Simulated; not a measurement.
Structure after relaxation of a cell with a dislocation dipole in SiC (zinc blende, 3C):

```xyz
192
Lattice="42.914 0.000 0.000 21.010 15.172 -0.774 0.000 0.000 3.097" Properties=species:S:1:pos:R:3 pbc="T T T"
Si     2.692     0.081     1.527
C      2.699     1.976     1.535
Si     4.484     2.607     1.530
C     47.381     4.502     1.514
Si     0.029     0.084     0.013
C     42.944     1.977     0.018
Si    44.723     2.610    -0.011
C     44.704     4.503    -0.030
Si    46.482     5.133    -0.041
C     46.439     7.027    -0.082
Si    43.811     5.138     1.516
C     43.769     7.030     1.470
Si     8.058     0.081     1.548
C      8.073     1.980     1.561
Si     9.873     2.603     1.610
C      9.866     4.505     1.588
Si     5.368     0.081    -0.027
C      5.379     1.978    -0.016
Si     7.171     2.606     0.004
C      7.159     4.503    -0.012
Si     8.949     5.129     0.021
C     51.821     7.026    -0.031
Si    49.165     5.130     1.525
C     49.122     7.024     1.482
Si    13.480     0.035     1.762
C     13.493     1.957     1.738
Si    15.292     2.595     1.819
C     15.306     4.517     1.789
Si    10.763     0.068     0.070
C     10.780     1.976     0.078
Si    12.586     2.597     0.162
C     12.590     4.516     0.127
Si    14.395     5.158     0.204
C     14.404     7.094     0.150
Si    11.663     5.135     1.647
C     11.629     7.039     1.582
Si    13.421     7.685     1.624
C     13.219     9.561     1.352
Si    14.826    10.396     1.021
C     57.757    12.226     1.056
Si    10.690     7.663    -0.006
C     53.473     9.558    -0.149
Si    55.219    10.209    -0.220
C     55.146    12.098    -0.334
Si    56.870    12.814    -0.474
C     56.860    14.675    -0.495
Si    54.248    12.730     1.218
C     54.219    14.615     1.170
Si    18.920     0.054     1.973
C     18.913     1.956     1.955
Si    20.713     2.581     2.009
C     20.727     4.480     2.027
Si    16.196     0.040     0.333
C     16.200     1.957     0.298
Si    18.005     2.580     0.390
C     18.023     4.486     0.404
Si    19.831     5.106     0.475
C     19.871     7.006     0.530
Si    17.121     5.118     1.940
C     17.156     7.024     2.003
Si    18.985     7.642     2.083
C     19.109     9.544     2.216
Si    20.014    10.184     0.680
C     20.095    12.085     0.782
Si    16.247     7.658     0.446
C     16.439     9.555     0.714
Si    17.364    10.204    -0.812
C     17.451    12.099    -0.675
Si    19.234    12.729    -0.747
C     62.172    14.622    -0.715
Si    59.530    12.784     0.904
C     59.529    14.652     0.925
Si    24.319     0.062     2.054
C     24.302     1.958     2.042
Si    26.087     2.589     2.040
C     26.092     4.485     2.051
Si    21.628     0.060     0.480
C     21.615     1.957     0.468
Si    23.406     2.586     0.491
C     23.416     4.482     0.506
Si    25.208     5.116     0.510
C     25.242     7.013     0.545
Si    22.526     5.110     2.057
C     22.564     7.007     2.100
Si    24.365     7.648     2.104
C     24.440     9.550     2.168
Si    25.341    10.190     0.628
C     25.423    12.093     0.703
Si    21.683     7.642     0.559
C     21.773     9.544     0.641
Si    22.675    10.184    -0.898
C     22.752    12.087    -0.819
Si    24.544    12.724    -0.837
C     24.585    14.620    -0.802
Si    21.881    12.722     0.743
C     21.916    14.618     0.776
Si    29.660     0.064     2.020
C     29.639     1.954     2.003
Si    31.413     2.588     1.951
C     31.406     4.472     1.961
Si    26.996     0.063     0.503
C     26.976     1.957     0.488
Si    28.755     2.590     0.462
C     28.755     4.484     0.471
Si    30.535     5.117     0.429
C     30.556     7.011     0.464
Si    27.877     5.120     2.032
C     27.906     7.016     2.066
Si    29.694     7.657     2.036
C     29.762     9.559     2.119
Si    30.668    10.193     0.585
C     30.809    12.096     0.723
Si    27.035     7.655     0.532
C     27.105     9.557     0.598
Si    28.007    10.196    -0.941
C     28.108    12.099    -0.850
Si    29.919    12.727    -0.824
C     29.963    14.626    -0.771
Si    27.223    12.728     0.704
C     27.267    14.625     0.745
Si    34.965     0.114     1.847
C     34.957     1.983     1.842
Si    36.739     2.597     1.744
C     36.730     4.464     1.738
Si    32.318     0.072     0.405
C     32.300     1.956     0.390
Si    34.071     2.601     0.312
C     34.063     4.472     0.321
Si    35.845     5.081     0.209
C     35.836     6.939     0.196
Si    33.180     5.101     1.893
C     33.180     6.971     1.927
Si    34.952     7.568     1.770
C     34.952     9.392     1.744
Si    36.553    10.153     1.383
C     36.369    12.036     1.115
Si    32.341     7.646     0.412
C     32.405     9.546     0.528
Si    33.357    10.165    -0.980
C     33.553    12.061    -0.742
Si    35.401    12.634    -0.501
C     35.402    14.563    -0.523
Si    32.643    12.698     0.796
C     32.674    14.605     0.858
Si    40.294     0.100     1.624
C     40.286     1.984     1.629
Si    42.060     2.615     1.574
C     42.039     4.505     1.552
Si    37.633     0.106     0.173
C     37.628     1.977     0.177
Si    39.399     2.614     0.093
C     39.380     4.498     0.073
Si    41.147     5.138     0.006
C     41.108     7.028    -0.048
Si    38.490     5.125     1.630
C     38.460     7.011     1.574
Si    40.213     7.660     1.496
C     40.145     9.553     1.394
Si    41.902    10.189     1.374
C     41.810    12.084     1.285
Si    37.566     7.639     0.027
C     37.497     9.528    -0.122
Si    39.237    10.179    -0.173
C     39.106    12.074    -0.322
Si    40.890    12.709    -0.285
C     40.847    14.606    -0.331
Si    38.165    12.691     1.190
C     38.132    14.595     1.136
Si    45.538     7.661     1.456
C     45.472     9.555     1.395
Si    47.240    10.183     1.392
C     47.172    12.078     1.332
Si    42.872     7.664    -0.086
C     42.806     9.558    -0.160
Si    44.571    10.188    -0.166
C     44.497    12.082    -0.230
Si    46.272    12.711    -0.226
C     46.228    14.605    -0.263
Si    43.589    12.712     1.304
C     43.545    14.607     1.266
Si    50.900     7.654     1.495
C     50.809     9.548     1.409
Si    52.567    10.190     1.384
C     52.495    12.081     1.293
Si    48.214     7.656    -0.081
C     48.141     9.550    -0.145
Si    49.907    10.181    -0.153
C     49.839    12.075    -0.222
Si    51.601    12.714    -0.258
C     51.561    14.604    -0.307
Si    48.942    12.709     1.320
C     48.899    14.602     1.278
```

k-points: Γ-centred 1×1×7 mesh; occupations: Fermi-Dirac, 0.050 eV; spin polarisation not allowed. No spin-orbit coupling.

Question: What energy per length of line does PBE run with an electronic-structure code give over the perfect cell, and how are the core atoms bonded?

Answer: 
energy over the perfect cell per length of line (core and elastic energy of this array, and the fault between the partials): 1.031 eV/Å
number of neighbours within 2.258 Å: 3 for 2 atoms, 4 for 190 atoms
mean C-Si distance (least to greatest): 1.896 Å (1.809 to 1.988)
electronic character of the cell: bands cross the Fermi level
